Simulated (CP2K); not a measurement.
## Short convergence ladders for Ag (Fm-3m, 1 atom in the cell)

```xyz
1
Lattice="2.9065 0.0000 0.0000 1.4533 2.5171 0.0000 1.4533 0.8390 2.3732" Properties=species:S:1:pos:R:3 pbc="T T T"
Ag     0.0000     0.0000     0.0000
```

Base method: PBE, GPW, DZVP-MOLOPT-SR-GTH basis, GTH-PBE potentials (GTH_POTENTIALS) run with CP2K.

Base settings: CUTOFF = 500 Ry; REL_CUTOFF = 40 Ry; SMEAR/METHOD = FERMI_DIRAC; ELECTRONIC_TEMPERATURE = 1160.45 K; KPOINTS/SCHEME = MONKHORST-PACK 5 5 5; XC_FUNCTIONAL = PBE; Ag/BASIS_SET = DZVP-MOLOPT-SR-GTH; Ag/POTENTIAL = GTH-PBE-q11; METHOD = GPW; EPS_DEFAULT = 1e-10.

**The setting basis**

Level: DFT PBE, GPW. Two basis families are listed, each with its own GTH-PBE potentials: the MOLOPT-SR-GTH sets with those of GTH_POTENTIALS, the MOLOPT-PBE-GTH sets with those of POTENTIAL_UZH. Convergence is to be read within one family.

Moved along: ADDED_MOS, Ag/BASIS_SET, the potential file.

The second cell is the first with its lattice scaled by 0.98.

The mesh stays at the base's, so the ladder's end is converged at best in this setting alone.

The sets are ordered by size and need not be nested.

Only quantities that move along the ladder and can be compared are tabulated.

```tsv
basis (functions)	energy of the compressed cell less the first (meV/atom)	pressure (GPa)
SZV-MOLOPT-SR-GTH (9)	78.53	8.29
DZVP-MOLOPT-PBE-GTH-q11 (25)	32.73	1.57
DZVP-MOLOPT-SR-GTH (25)	42.18	2.92
TZVP-MOLOPT-PBE-GTH-q11 (34)	32.03	1.49
TZVP-MOLOPT-SR-GTH (34)	40.50	2.70
TZV2P-MOLOPT-PBE-GTH-q11 (41)	32.07	1.50
TZV2P-MOLOPT-SR-GTH (41)	40.63	2.72
```

Coarsest basis that holds the energy of the compressed cell less the first within 2 meV/atom of its own family's TZV2P set: DZVP in both families. The gap between the families is far larger than the steps from DZVP to TZV2P within either.

Coarsest basis that holds the pressure within 1 GPa of its own family's TZV2P set: DZVP in both families.

**The setting rel cutoff**

The second cell is the first with its lattice scaled by 0.98.

The mesh stays at the base's, so the ladder's end is converged at best in this setting alone.

Only quantities that move along the ladder and can be compared are tabulated.

```tsv
REL_CUTOFF	free energy less the last step's (meV/atom)	energy of the compressed cell less the first (meV/atom)	pressure (GPa)
10 Ry	-471.73	161.12	23.34
20 Ry	-0.06	42.92	3.08
30 Ry	0.19	42.14	2.92
40 Ry	0.07	42.18	2.92
100 Ry	0.00	42.21	2.93
```

Coarsest REL_CUTOFF that holds the energy of the compressed cell less the first within 0.5 meV/atom of the last step, with all finer ones: 30 Ry; the step before is off by 0.70 meV/atom.

Coarsest REL_CUTOFF that holds the free energy within 2 meV/atom of the last step, with all finer ones: 20 Ry; the step before is off by 470 meV/atom.

Coarsest REL_CUTOFF that holds the pressure within 1 GPa of the last step, with all finer ones: 20 Ry; the step before is off by 20 GPa.

On the base run: the starting cell has typed, rounded lattice constants, without a prior relaxation at this level. Its lattice was rescaled by up to half a per cent. Values carry the incompleteness of an atom-centred basis. Without a gap this mesh is coarse (it stands for a supercell whose shortest vector is 15 Å).

Left out of this page: 3 runs of the series outside the window shown, repeating another row's setting, or not comparable.
